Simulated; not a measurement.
## Report: Mg2Si (Fm-3m), hydrostatic pressure

Cell and atoms are relaxed with r2SCAN to each stress (compression positive); bands and masses by r2SCAN with spin-orbit coupling, rigid bands (plane waves, PAW).

Space group Fm-3m (No. 225); a = b = c = 6.338 Å, α = β = γ = 90.00°

```
atom  site  symmetry       x       y       z
----  ----  --------  ------  ------  ------
Mg      8c      -43m  0.2500  0.2500  0.2500
Si      4a      m-3m  0.0000  0.0000  0.0000
```
(The calculation used a cell of 3 atoms; values per cell refer to that cell.)

| stress (GPa) | ln(V/V₀) (%) | gap (eV) | mean mₑ* |
|---|---|---|---|
| -2.00 | 3.70 | 0.475 | 0.30 |
| 0 | 0 | 0.438 | 0.29 |
| 2.00 | -3.23 | 0.400 | 0.28 |
| 5.00 | -7.42 | 0.348 | 0.27 |

 Masses are conductivity masses at 300 K in electron masses, harmonic means over x, y and z.

Problem. Estimate the bulk modulus from the two loads next to zero.

Solution. B ≈ −Δp/Δln V = 4.00 GPa/6.93 % = 58 GPa (r2SCAN), a mean over this interval.

Problem. How fast does the gap move on either side of zero load?

Solution. Under tension, (0.475 − 0.438) eV over -2.00 GPa, slightly steeper than -18 meV/GPa, or about 1.0 eV per unit ln V; under compression, (0.348 − 0.438) eV over 5.00 GPa = -18 meV/GPa, or about 1.2 eV per unit ln V. The two slopes per GPa are nearly equal; gaps are resolved to about 0.01 eV, which allows 7 meV/GPa, so these rows don't tell them apart.

Masses are those of dilute carriers in rigid bands with one relaxation time, without polarons. Third decimals of gaps are kept for the arithmetic. Every relaxation keeps the starting phase (space group Fm-3m under this load), so a transition, a distortion that breaks the symmetry or fracture can't show.
